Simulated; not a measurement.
# Response to strain in TiPt3

The parent structure is TiPt3 in the Cu3Au type structure (space group Pm-3m, No. 221; a = 3.9482 Å; relaxed with 0.1 eV smearing). Axes: x, y, z lie along the cube axes.

Strains are applied to the cell and any free atomic positions relax; under biaxial strain the out-of-plane vector relaxes too.

The values are results of PBE (PAW; 420 eV plane waves; no SOC), not measurements.

Notes on the quantities. energy relative to the base: free energy F.

```tsv
biaxial strain, plane normal [111], relaxed out of plane (%)	energy relative to the base (meV/atom)
0	0.0
0.5	1.1
1	4.2
1.5	9.3
2	?
2.5	24.7
```

Problem. Fit ΔE = Aε² + Bε³ (ε in %) to the rows shown and predict the withheld row.

Solution. Least squares on the printed values gives A = 4.40 and B = -0.18 meV/atom (largest residual 0.0 meV/atom); this predicts 16.2 meV/atom, and the run gives 16.1 meV/atom, in agreement.

Whether these cells are dynamically stable was not tested. All final runs are without spin polarisation.
